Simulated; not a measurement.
A geometry from early in the relaxation of Ti on the 1x1 (110) surface of bcc Mo, one in a 2x2 cell, started at the site 'hollow Mo-Mo-Mo'.

```
CELL_PARAMETERS angstrom
      5.47470     0.00000     0.00000
     -1.82490     5.16159     0.00000
      0.00000     0.00000    26.00000
ATOMIC_POSITIONS crystal
  Mo 0.25000 0.25000 0.37429
  Mo 0.25000 0.75000 0.37429
  Mo 0.75000 0.25000 0.37429
  Mo 0.75000 0.75000 0.37429
  Mo 0.00000 0.00000 0.45665
  Mo 0.00000 0.50000 0.45665
  Mo 0.50000 0.00000 0.45665
  Mo 0.50000 0.50000 0.45665
  Mo 0.25000 0.25000 0.54335
  Mo 0.25000 0.75000 0.54335
  Mo 0.75000 0.25000 0.54335
  Mo 0.75000 0.75000 0.54335
  Mo 0.00000 0.00000 0.62571
  Mo 0.00000 0.50000 0.62571
  Mo 0.50000 0.00000 0.62571
  Mo 0.50000 0.50000 0.62571
  Ti 0.18750 0.31250 0.73187
```

Set-up: 17 atoms, 6.5 Å thick at the start under the adsorbate (thin: gaps and levels are the slab's own); mesh 6x6x1; 0.1 eV smearing; dipole correction on; one frame; symmetry of the start imposed; spin-polarised, no spin-orbit, no U, no dispersion correction.

Task: Which of the free atoms feel forces over three tenths of the largest in PBE, and what are they? Held atoms (counted from 1): 1, 2, 3, 4, 5, 6, 7, 8.

Result: 

| atom | Fx (eV/Å) | Fy | Fz |
|---|---|---|---|
| Ti17 | 0.05 | -0.04 | -2.43 |
| Mo14 | 0.18 | -0.13 | 0.97 |
| Mo13 | 0.05 | 0.17 | 0.88 |
| Mo16 | -0.14 | -0.10 | 0.88 |
